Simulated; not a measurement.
```
SiO2
1.0
    5.09905     0.00000     0.00000
    0.00000     5.09905     0.00000
    0.00000     0.00000     7.10435
Si O
4 8
Direct
  0.29272   0.29272   0.00000
  0.79272   0.20728   0.75000
  0.20728   0.79272   0.25000
  0.70728   0.70728   0.50000
  0.24157   0.09105   0.17324
  0.74157   0.40895   0.57676
  0.25843   0.59105   0.07676
  0.75843   0.90895   0.67324
  0.90895   0.75843   0.32676
  0.40895   0.74157   0.42324
  0.59105   0.25843   0.92324
  0.09105   0.24157   0.82676
```

No spin polarisation.

Calculations: DFT with PBE, PAW potentials and a 420 eV plane-wave cutoff, without spin-orbit coupling, earlier PAW set. Settings: 5×5×4 k-points, 0.05 eV Fermi–Dirac smearing.

Predict the mean in-plane stress (compression positive).

-0.2 GPa.

Predict the band gap.

5.50 eV.

What is the computed electron mass (principal values)?

0.54 mₑ (at Γ).

Estimate the space group.

P4_12_12 (No. 92).

The cells carry an imposed strain or load. Effective masses come from finite differences of ±0.01 Å⁻¹. One number stands for values within 4 % of each other. Stability against distortions was not tested. The cell was made from SiO₂ (space group P4_12_12, No. 92) by this change: biaxial strain +0.32 %, plane normal [001], relaxed out of plane.
